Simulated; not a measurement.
Surface energy of the (0001) surface of TiB2 in its 1x1 cell (cut with top plane Ti, bottom plane 2 B), outermost plane spacing 1.61 Å in the ideal cut, worked from total energies, which count from the potentials' own zero.

Computed with PBE (plane waves to 420 eV, PAW).

Model: 9-atom slab, B6Ti3, 8.1 Å thick at the start (thin: gaps and levels are the slab's own), 14x14x1 mesh, Fermi-Dirac 0.1 eV, dipole correction, all atoms relaxed; held to the start's symmetry, so lower structures may exist; no spin, no spin-orbit, no U.

```
quantity                                              value
--------------------------------------------  -------------
slab, B6Ti3                                   -8439.9491 eV
bulk cell, B2Ti, on the slab's in-plane mesh  -2814.6935 eV
area of one face                                   7.963 Å²
```

Q: What surface energy follows, as the mean over the slab's two faces?

A: the slab holds N = 3 bulk cells, so E(slab) − N·E(bulk) = 4.132 eV. Divided by 2A = 15.93 Å² this is 259.4 meV/Å², and with 1 eV/Å² = 16.02 J/m², γ = 4.16 J/m².
